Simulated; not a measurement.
# Quick settings and what they miss: Bi2Te3 in a hypothetical layer order (R-3m, 5 atoms in the cell)

Self-consistent single point.

```
CELL_PARAMETERS angstrom
      2.28434     1.31886    10.14738
     -2.28434     1.31886    10.14738
      0.00000    -2.63772    10.14738
ATOMIC_POSITIONS crystal
  Bi 0.70469 0.70469 0.70469
  Bi 0.29531 0.29531 0.29531
  Te 0.90198 0.90198 0.90198
  Te 0.09802 0.09802 0.09802
  Te 0.50000 0.50000 0.50000
```

Computed with PBEsol, PAW files made with PBE (plane waves).

Base settings: basis.ecutwfc = 420 eV; kpoints.mp_grid.grid = 7 7 7; hamiltonian.xc = pbesol; hamiltonian.pseudopotentials = {kind: paw} (the program's default PAW files); scf.occupations.method = gaussian; scf.occupations.width = 0.05 eV.

Tight run (finer mesh or higher cutoff; not a proven limit): basis.ecutwfc: 420 eV → 590 eV; kpoints.mp_grid.grid: 7 7 7 → 10 10 10; scf.convergence.dr2_threshold: default (1e-07 eV) → 1e-09 eV. It gave Fermi level (on the code's own zero) 8.08 eV; pressure -4.99 GPa; largest force (vector length) 0.217 eV/Å.

Quick runs, as changes from the base:
- A: the base itself
- B: basis.ecutwfc: 420 eV → 335 eV; kpoints.mp_grid.grid: 7 7 7 → 6 6 6; scf.occupations.method: gaussian → fermi_dirac; scf.occupations.width: 0.05 eV → 0.5 eV
- C: basis.ecutwfc: 420 eV → 295 eV; kpoints.mp_grid.grid: 7 7 7 → 8 8 8; scf.occupations.method: gaussian → methfessel_paxton; scf.occupations.width: 0.05 eV → 0.2 eV; scf.convergence.dr2_threshold: default (1e-07 eV) → 0.0001 eV
- D: basis.ecutwfc: 420 eV → 250 eV; kpoints.mp_grid.grid: 7 7 7 → 1 1 1; hamiltonian.xc: pbesol → lda [LDA (PW92)]
- E: basis.ecutwfc: 420 eV → 250 eV; kpoints.mp_grid.grid: 7 7 7 → 3 3 3; kpoints.mp_grid.shift: default → 0.5 0.5 0.5
- F: basis.ecutwfc: 420 eV → 210 eV; kpoints.mp_grid.grid: 7 7 7 → 2 2 2; scf.occupations.method: gaussian → methfessel_paxton; scf.occupations.width: 0.05 eV → 0.136 eV; kpoints.mp_grid.shift: default → 0.5 0.5 0.5

Energies are extrapolated to zero smearing width, which holds to low order in the width alone.

Dashes: energy of D, another energy zero.

† marks runs with another functional, U, potentials or spin treatment: their distance from the tight run is not a convergence error alone.

The count of work is k-points × plane waves × bands × iterations; it is no time. 

Pressures in the table are the program's without its Pulay estimate, at a fixed set of plane waves; the tight run's value above holds the estimate.

The layers here run Bi-Te-Te-Te-Bi, whereas those of real Bi2Te3 run Te-Bi-Te-Bi-Te, so this is a hypothetical structure and not the known compound. The starting cell comes from a database of computed structures, without a prior relaxation at this level. Its lattice was rescaled by a random factor within 2.5 % of one. In the base run, with a pressure of about -5 GPa the cell is away from its equilibrium volume at this level. The run gives no clean gap (levels at the Fermi energy touch, overlap or are partly filled at this smearing), which alone does not show that the compound is a metal.

| run | energy less tight (meV/atom) | pressure less tight (GPa) | largest miss in a force vector (eV/Å) | count of work / tight |
|---|---|---|---|---|
| A | -2.5 | -0.04 | 0.012 | 0.20 |
| B | 16.0 | 1.25 | 0.359 | 0.15 |
| C | 55.6 | -2.78 | 0.074 | 0.13 |
| D† | – | -0.73 | 4.102 | 0.0034 |
| E | 577.7 | -20.46 | 0.220 | 0.014 |
| F | 3463.0 | -90.04 | 0.168 | 0.0038 |

Among the runs at the tight run's level, the energy misses run from 2.5 to 3463.0 meV/atom.

Keys are those of the program.
